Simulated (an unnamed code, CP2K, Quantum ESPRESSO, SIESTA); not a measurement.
**Code comparison for KTaO3 (Pm-3m, 5 atoms in the cell)**

Relaxation of cell and atoms.

```
KTaO3
1.0
    3.99488     0.00000     0.00000
    0.00000     3.99488     0.00000
    0.00000     0.00000     3.99488
K Ta O
1 1 3
Cartesian
  1.99744   1.99744   1.99744
  0.00000   0.00000   0.00000
  0.00000   1.99744   0.00000
  1.99744   0.00000   0.00000
  0.00000   0.00000   1.99744
```

Shared settings, as the unnamed code writes them: kpoints.mp_grid.grid = 6 6 6; scf.occupations.method = fixed. Potentials and cutoffs stand in the table.

```json
[
 {"code": "CP2K", "model": "PBEsol, GPW, DZVP-MOLOPT-SR-GTH basis, GTH-PBE potentials (GTH_POTENTIALS)", "final volume (Å³/atom)": "12.53", "gap on the mesh (eV)": "2.066", "cutoff": "grid 500 Ry"},
 {"code": "unnamed code", "model": "PBEsol, PAW files made with PBE", "final volume (Å³/atom)": "12.65", "gap on the mesh (eV)": "2.145", "cutoff": "420 eV"},
 {"code": "Quantum ESPRESSO", "model": "PBEsol, PseudoDojo standard norm-conserving (PBESOL) pseudopotentials", "final volume (Å³/atom)": "12.58", "gap on the mesh (eV)": "2.164", "cutoff": "85 Ry"},
 {"code": "SIESTA", "model": "GGA PBEsol, numerical atomic orbitals TZP, PseudoDojo PBEsol standard norm-conserving potentials (rewritten from UPF to PSML)", "final volume (Å³/atom)": "12.67", "gap on the mesh (eV)": "1.916", "cutoff": "grid 300 Ry"}
]
```

Gaps are read on the mesh.

On the unnamed code's run: spin-orbit coupling is off.

The spread over the programs that give each value: final volume within 0.14 Å³/atom; gap on the mesh within 0.248 eV.

CP2K and SIESTA use small atom-centred bases, whose incompleteness enters pressures, forces and empty levels differently from a plane-wave cutoff. The programs treat the finite-basis stress differently while the cell relaxes: the unnamed code adds an estimate of it.

The starting cell comes from a database of computed structures (which also holds hypothetical and non-ambient phases and stackings), without a prior relaxation at this level.

Left out of this page: GPAW (not drawn, or without a comparable value).

Keys are those of the unnamed code.
